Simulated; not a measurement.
Start of a relaxation of SrHfO3/KNbO3 cubic perovskite (001) superlattice Hf5K4Nb3Sr4O24 on KNbO3, with like interfaces (SrHfO3 and KNbO3 held in this type, which need not be the stable form; untilted and non-polar, as the cell's symmetry holds it, where a distortion can lie lower):

```yaml
crystal:
  lattice:
    - [4.02643, 0.00000, 0.00000]
    - [0.00000, 4.02643, 0.00000]
    - [0.00000, 0.00000, 32.81838]
  atoms:
    - { symbol: Sr, position: [0.00000, 0.00000, 0.06340] }
    - { symbol: O, position: [0.50000, 0.50000, 0.06340] }
    - { symbol: Hf, position: [0.50000, 0.50000, 0.12680] }
    - { symbol: O, position: [0.50000, 0.00000, 0.12680] }
    - { symbol: O, position: [0.00000, 0.50000, 0.12680] }
    - { symbol: Sr, position: [0.00000, 0.00000, 0.19020] }
    - { symbol: O, position: [0.50000, 0.50000, 0.19020] }
    - { symbol: Hf, position: [0.50000, 0.50000, 0.25360] }
    - { symbol: O, position: [0.50000, 0.00000, 0.25360] }
    - { symbol: O, position: [0.00000, 0.50000, 0.25360] }
    - { symbol: Sr, position: [0.00000, 0.00000, 0.31699] }
    - { symbol: O, position: [0.50000, 0.50000, 0.31699] }
    - { symbol: Hf, position: [0.50000, 0.50000, 0.38039] }
    - { symbol: O, position: [0.50000, 0.00000, 0.38039] }
    - { symbol: O, position: [0.00000, 0.50000, 0.38039] }
    - { symbol: Sr, position: [0.00000, 0.00000, 0.44379] }
    - { symbol: O, position: [0.50000, 0.50000, 0.44379] }
    - { symbol: Hf, position: [0.50000, 0.50000, 0.50719] }
    - { symbol: O, position: [0.50000, 0.00000, 0.50719] }
    - { symbol: O, position: [0.00000, 0.50000, 0.50719] }
    - { symbol: K, position: [0.00000, 0.00000, 0.56956] }
    - { symbol: O, position: [0.50000, 0.50000, 0.56956] }
    - { symbol: Nb, position: [0.50000, 0.50000, 0.63091] }
    - { symbol: O, position: [0.50000, 0.00000, 0.63091] }
    - { symbol: O, position: [0.00000, 0.50000, 0.63091] }
    - { symbol: K, position: [0.00000, 0.00000, 0.69225] }
    - { symbol: O, position: [0.50000, 0.50000, 0.69225] }
    - { symbol: Nb, position: [0.50000, 0.50000, 0.75360] }
    - { symbol: O, position: [0.50000, 0.00000, 0.75360] }
    - { symbol: O, position: [0.00000, 0.50000, 0.75360] }
    - { symbol: K, position: [0.00000, 0.00000, 0.81494] }
    - { symbol: O, position: [0.50000, 0.50000, 0.81494] }
    - { symbol: Nb, position: [0.50000, 0.50000, 0.87628] }
    - { symbol: O, position: [0.50000, 0.00000, 0.87628] }
    - { symbol: O, position: [0.00000, 0.50000, 0.87628] }
    - { symbol: K, position: [0.00000, 0.00000, 0.93763] }
    - { symbol: O, position: [0.50000, 0.50000, 0.93763] }
    - { symbol: Hf, position: [0.50000, 0.50000, 0.00000] }
    - { symbol: O, position: [0.50000, 0.00000, 0.00000] }
    - { symbol: O, position: [0.00000, 0.50000, 0.00000] }
```

All values below come from PBE (plane waves to 420 eV, PAW). Scalar-relativistic, without spin–orbit coupling; the runs are not spin-polarised. Its k-point mesh 9×9×1, Fermi–Dirac width 0.05 eV.

Held fixed: cell quantities a, b, angles; free forces relaxed under 0.02 eV/Å.

Task: What does it relax into, and how much energy is released?

Result: The energy falls by 0.711 eV, and the end has space group P4/mmm, which the start had and the run cannot lower.

```yaml
crystal:
  lattice:
    - [4.02643, 0.00000, 0.00000]
    - [0.00000, 4.02643, 0.00000]
    - [0.00000, 0.00000, 33.31981]
  atoms:
    - { symbol: Sr, position: [0.00000, 0.00000, 0.05712] }
    - { symbol: O, position: [0.50000, 0.50000, 0.06402] }
    - { symbol: Hf, position: [0.50000, 0.50000, 0.12518] }
    - { symbol: O, position: [0.50000, 0.00000, 0.13094] }
    - { symbol: O, position: [0.00000, 0.50000, 0.13094] }
    - { symbol: Sr, position: [0.00000, 0.00000, 0.18790] }
    - { symbol: O, position: [0.50000, 0.50000, 0.19080] }
    - { symbol: Hf, position: [0.50000, 0.50000, 0.25360] }
    - { symbol: O, position: [0.50000, 0.00000, 0.25360] }
    - { symbol: O, position: [0.00000, 0.50000, 0.25360] }
    - { symbol: Sr, position: [0.00000, 0.00000, 0.31929] }
    - { symbol: O, position: [0.50000, 0.50000, 0.31639] }
    - { symbol: Hf, position: [0.50000, 0.50000, 0.38201] }
    - { symbol: O, position: [0.50000, 0.00000, 0.37625] }
    - { symbol: O, position: [0.00000, 0.50000, 0.37625] }
    - { symbol: Sr, position: [0.00000, 0.00000, 0.45007] }
    - { symbol: O, position: [0.50000, 0.50000, 0.44318] }
    - { symbol: Hf, position: [0.50000, 0.50000, 0.51011] }
    - { symbol: O, position: [0.50000, 0.00000, 0.50214] }
    - { symbol: O, position: [0.00000, 0.50000, 0.50214] }
    - { symbol: K, position: [0.00000, 0.00000, 0.57209] }
    - { symbol: O, position: [0.50000, 0.50000, 0.57283] }
    - { symbol: Nb, position: [0.50000, 0.50000, 0.63221] }
    - { symbol: O, position: [0.50000, 0.00000, 0.63282] }
    - { symbol: O, position: [0.00000, 0.50000, 0.63282] }
    - { symbol: K, position: [0.00000, 0.00000, 0.69315] }
    - { symbol: O, position: [0.50000, 0.50000, 0.69336] }
    - { symbol: Nb, position: [0.50000, 0.50000, 0.75360] }
    - { symbol: O, position: [0.50000, 0.00000, 0.75360] }
    - { symbol: O, position: [0.00000, 0.50000, 0.75360] }
    - { symbol: K, position: [0.00000, 0.00000, 0.81404] }
    - { symbol: O, position: [0.50000, 0.50000, 0.81383] }
    - { symbol: Nb, position: [0.50000, 0.50000, 0.87498] }
    - { symbol: O, position: [0.50000, 0.00000, 0.87437] }
    - { symbol: O, position: [0.00000, 0.50000, 0.87437] }
    - { symbol: K, position: [0.00000, 0.00000, 0.93510] }
    - { symbol: O, position: [0.50000, 0.50000, 0.93436] }
    - { symbol: Hf, position: [0.50000, 0.50000, 0.99708] }
    - { symbol: O, position: [0.50000, 0.00000, 0.00505] }
    - { symbol: O, position: [0.00000, 0.50000, 0.00505] }
```
